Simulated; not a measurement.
A thermal frame of KZnF3 (cubic perovskite), cell K8Zn8F24, begun in the crystal structure [in the run: it stayed crystalline; mean temperature 808 K (target 860 K); density 3.50 g/cm³, volume +15 % from the start crystal's; mean pressure -0.7 GPa against a target of 0], from MD with PBE at 860 K. These are PBE (plane waves, PAW) values and carry that method's errors.

| Property | Value |
|---|---|
| plane-wave cutoff | 420 eV |
| k-points | Γ only |
| Fermi-Dirac width | 0.074 eV |
| spin | not polarised; no spin-orbit coupling |

A check of the k-sampling: on the last frame of the same run a denser mesh moved the PBE forces by 0.010 eV/Å rms, the static pressure by 0.02 GPa and the free energy by 1 meV/atom.

```yaml
crystal:
  lattice:
    - [8.49437, 0.00000, 0.00000]
    - [0.00000, 8.49437, 0.00000]
    - [0.00000, 0.00000, 8.49437]
  atoms:
    - { symbol: F, position: [0.20790, 0.99817, 0.23423] }
    - { symbol: F, position: [0.96382, 0.25679, 0.20196] }
    - { symbol: F, position: [0.21560, 0.26899, 0.95967] }
    - { symbol: K, position: [0.96642, 0.04832, 0.98603] }
    - { symbol: Zn, position: [0.22332, 0.24376, 0.24218] }
    - { symbol: F, position: [0.23193, 0.97511, 0.73306] }
    - { symbol: F, position: [0.96763, 0.24573, 0.70200] }
    - { symbol: F, position: [0.22039, 0.20868, 0.47868] }
    - { symbol: K, position: [0.96799, 0.97385, 0.45885] }
    - { symbol: Zn, position: [0.23549, 0.23030, 0.71789] }
    - { symbol: F, position: [0.21282, 0.48680, 0.24159] }
    - { symbol: F, position: [0.97697, 0.74593, 0.18976] }
    - { symbol: F, position: [0.23369, 0.72379, 0.97439] }
    - { symbol: K, position: [0.97199, 0.51244, 0.94655] }
    - { symbol: Zn, position: [0.21138, 0.74631, 0.21001] }
    - { symbol: F, position: [0.20688, 0.50643, 0.71464] }
    - { symbol: F, position: [0.98572, 0.77106, 0.68975] }
    - { symbol: F, position: [0.25870, 0.75792, 0.47381] }
    - { symbol: K, position: [0.99273, 0.43793, 0.46904] }
    - { symbol: Zn, position: [0.24695, 0.73861, 0.71984] }
    - { symbol: F, position: [0.76680, 0.01493, 0.23881] }
    - { symbol: F, position: [0.45870, 0.23840, 0.19098] }
    - { symbol: F, position: [0.73212, 0.28315, 0.93853] }
    - { symbol: K, position: [0.46350, 0.02659, 0.96652] }
    - { symbol: Zn, position: [0.71059, 0.27778, 0.21592] }
    - { symbol: F, position: [0.70428, 0.01924, 0.66508] }
    - { symbol: F, position: [0.46032, 0.24974, 0.72929] }
    - { symbol: F, position: [0.73312, 0.26404, 0.45354] }
    - { symbol: K, position: [0.44709, 0.96233, 0.46863] }
    - { symbol: Zn, position: [0.72554, 0.26078, 0.69888] }
    - { symbol: F, position: [0.66799, 0.50786, 0.22210] }
    - { symbol: F, position: [0.47221, 0.82484, 0.18720] }
    - { symbol: F, position: [0.76368, 0.81414, 0.97905] }
    - { symbol: K, position: [0.43652, 0.45513, 0.00599] }
    - { symbol: Zn, position: [0.72183, 0.75936, 0.23470] }
    - { symbol: F, position: [0.70173, 0.52899, 0.67047] }
    - { symbol: F, position: [0.46895, 0.77472, 0.70746] }
    - { symbol: F, position: [0.73629, 0.76773, 0.46816] }
    - { symbol: K, position: [0.49563, 0.49699, 0.49000] }
    - { symbol: Zn, position: [0.74494, 0.77409, 0.74199] }
```

Give the forces on atoms 3, 12, 14, 21, 23, 24, 27, 29, 36, 39 (eV/Å), the static pressure (no kinetic part), the Kohn-Sham gap at the supercell's Γ point.


```tsv
atom	Fx Fy Fz
F3	-0.252 -0.516 -0.092
F12	-0.136 -0.349 0.536
K14	0.203 -0.023 0.038
F21	-0.750 0.184 -0.419
F23	-0.261 -0.042 0.368
K24	0.090 -0.466 -0.201
F27	0.757 0.272 -0.198
K29	0.730 0.731 -0.054
F36	0.912 -0.255 1.236
K39	-0.719 0.269 -0.283
```
* **static pressure (no kinetic part)**: -2.66 GPa
* **Kohn-Sham gap at the supercell's Γ point**: 3.00 eV
